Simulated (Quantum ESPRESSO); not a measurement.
Worked example: relaxation of the atoms of CaBr2 (P2, 6 atoms in the cell) in Quantum ESPRESSO.

Method of the run: LDA (PZ), GBRV 1.5 ultrasoft (LDA) pseudopotentials (plane waves; Quantum ESPRESSO).

The input file:

```fortran
&CONTROL
   calculation = 'relax'
   prefix = 'pwscf'
   outdir = './tmp'
   pseudo_dir = './'
   forc_conv_thr = 3.9e-05
/
&SYSTEM
   ibrav = 0
   celldm(1) = 12.63895130
   nat = 6
   ntyp = 2
   ecutwfc = 40
   ecutrho = 200
   occupations = 'fixed'
   nbnd = 26
/
&ELECTRONS
   conv_thr = 1e-10
/
&IONS
/
ATOMIC_SPECIES
Ca    40.0780  ca_lda_v1.uspp.F.UPF
Br    79.9040  br_lda_v1.4.uspp.F.UPF
ATOMIC_POSITIONS {angstrom}
Ca    0.00000000    0.00000000    0.14999885
Ca    3.34412250    3.47002900    2.19379950
Br    1.84227709    2.27266079    0.00000000
Br    4.84596792    4.66739721    0.00000000
Br    5.18639959    1.19736821    2.19379950
Br    1.50184542    5.74268979    2.19379950
K_POINTS {automatic}
2 2 3  0 0 0
CELL_PARAMETERS {alat}
   1.00000000     0.00000000     0.00000000
   0.00000000     1.03765009     0.00000000
   0.00000000     0.00000000     0.65601649
```

Output, abridged:

```
     Self-consistent Calculation

     iteration #  1     ecut=    40.00 Ry     beta= 0.70

     Threshold (ethr) on eigenvalues was too large:
     Diagonalizing with lowered threshold

     total energy              =    -336.91805277 Ry
     estimated scf accuracy    <       0.07648129 Ry

     iteration #  2     ecut=    40.00 Ry     beta= 0.70

     total energy              =    -336.93510207 Ry
     estimated scf accuracy    <       0.01200759 Ry

     iteration #  3     ecut=    40.00 Ry     beta= 0.70

     total energy              =    -336.93741088 Ry
     estimated scf accuracy    <       0.00036913 Ry

   [... 5 blocks of this kind left out ...]

     iteration #  9     ecut=    40.00 Ry     beta= 0.70

     total energy              =    -336.93746734 Ry
     estimated scf accuracy    <          3.4E-10 Ry

     iteration # 10     ecut=    40.00 Ry     beta= 0.70
     End of self-consistent calculation

     highest occupied, lowest unoccupied level (ev):     1.6384    5.8455

!    total energy              =    -336.93746734 Ry
     estimated scf accuracy    <          9.6E-12 Ry

     convergence has been achieved in  10 iterations

     Forces acting on atoms (cartesian axes, Ry/au):

   [... lines left out ...]
     Total force =     0.021656     Total SCF correction =     0.000009
     highest occupied, lowest unoccupied level (ev):     1.7247    5.8734
!    total energy              =    -336.94110656 Ry
     Total force =     0.000083     Total SCF correction =     0.000003
   [... lines left out ...]
     Energy error            =      8.1E-09 Ry
     Gradient error          =      6.4E-05 Ry/Bohr

     bfgs failed after  39 scf cycles and  37 bfgs steps, convergence not achieved
     (criteria: energy <  1.0E-04 Ry, force <  3.9E-05 Ry/Bohr)

     End of BFGS Geometry Optimization

     Final energy             =    -336.9411065611 Ry

     File ./tmp/pwscf.bfgs deleted, as requested
Begin final coordinates

ATOMIC_POSITIONS (angstrom)
Ca               0.0000000000        0.0000000000        0.0249811875
Ca               3.3441225000        3.4700290000        2.2191450857
Br               1.9949985034        2.1557703118        0.0248280466
Br               4.6932465066        4.7842876882        0.0248280466
Br               5.3388517352        1.3140609383        2.2188074918
Br               1.3493932748        5.6259970617        2.2188074918
End final coordinates

   JOB DONE.
```

The relaxation ended unconverged.  The full log also holds: “c_bands:  1 eigenvalues not converged”. The full log also holds: “WARNING: bfgs curvature condition failed, Theta= 0.878”.

The starting cell comes from a database of computed structures (which also holds hypothetical and non-ambient phases and stackings), without a prior relaxation at this level. Its lattice was rescaled by up to half a per cent. For this run, on top of that: one atom moved by 0.15 angstrom.

Cost on one core of a shared machine: roughly 10 min.
